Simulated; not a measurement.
CaS in the rock salt type, held in plane at the (001) lattices named and relaxed along the normal. Left out are strains over 5 % and unequal in-plane strains.

Levels used, each named beside its values: PBE (plane waves to 420 eV, PAW); PBE with spin-orbit coupling (plane waves to 420 eV, PAW); HSE06 (plane waves to 420 eV, PAW); HSE06 with spin-orbit coupling (plane waves to 420 eV, PAW). Geometries and values that name no level are of the first. Values not marked SOC have no spin–orbit coupling; PBE gaps are too small against experiment. HSE06 ran on meshes of its own (5×5×4, 4×4×3); its edges and gaps are taken over the mesh and over extra points off it, mostly where PBE has its edges.

```csv
in-plane lattice of,in-plane strain (%),strain along the normal (%)
ScAs,-3.980,1.63
CdS,-3.790,1.57
MgSe,-3.570,withheld
LiBr,-3.530,1.44
BaO,-2.420,0.97
YAs,1.990,-0.75
```

Question: Fit y = a + b x to the rows shown by least squares, with x the second column and y the third, and predict the withheld row.

Answer: The fit gives a = 0.036 and b = -0.399, with a root-mean-square miss of 0.018 on the rows shown. At x = -3.570 it predicts 1.46; the run gives 1.46, a miss of 0.00.
